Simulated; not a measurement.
Functionals compared on the (100) surface of fcc La in its 1x1 cell, outermost plane spacing 2.64 Å in the ideal cut, in the program (plane waves, PAW). The structure was relaxed with PBE; the other rows are single points on it, each with its references at the same level. Cutoff 420 eV (500 eV for r2SCAN).

Set-up: 5 atoms, 10.6 Å thick at the start; mesh 10x10x1; 0.1 eV smearing; dipole correction on; all atoms relaxed; held to the start's symmetry, so lower structures may exist; no spin, no spin-orbit, no U. These notes are the PBE run's.

| functional | surface energy (J/m²) | work function of the top face (eV) | rough cost of the single point |
|---|---|---|---|
| PBE | 0.70 | 2.83 | – |
| LDA | 0.82 | 3.06 | around 40 core-seconds (rough) |
| PBEsol | 0.78 | 2.89 | roughly 40 core-seconds |
| RPBE | 0.62 | 2.70 | very roughly 40 core-seconds |
| r2SCAN | 0.71 | 2.78 | very roughly 90 core-seconds |

The program is a first-principles code.
